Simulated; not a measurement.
Surface energy of the (221) surface of bcc W in its 1x1 cell, outermost plane spacing 0.53 Å in the ideal cut, worked from total energies, which count from the potentials' own zero.

Level of theory: PBE (plane waves to 420 eV, PAW).

Slab: 20 atoms, 10.1 Å thick at the start (thin: gaps and levels are the slab's own); k 9x6x1, smearing 0.1 eV, dipole-corrected; all atoms relaxed; held to the part of the start's symmetry that mesh and held atoms allow; no spin, no spin-orbit, no U.

```tsv
quantity	value
slab, W20	-207682.8042 eV
bulk cell, W, on the slab's in-plane mesh	-10384.8229 eV
area of one face	30.419 Å²
```

**Question.** What surface energy follows, as the mean over the slab's two faces?

**Answer.** the slab holds N = 20 bulk cells, so E(slab) − N·E(bulk) = 13.655 eV. Divided by 2A = 60.84 Å² this is 224.4 meV/Å², and with 1 eV/Å² = 16.02 J/m², γ = 3.60 J/m².
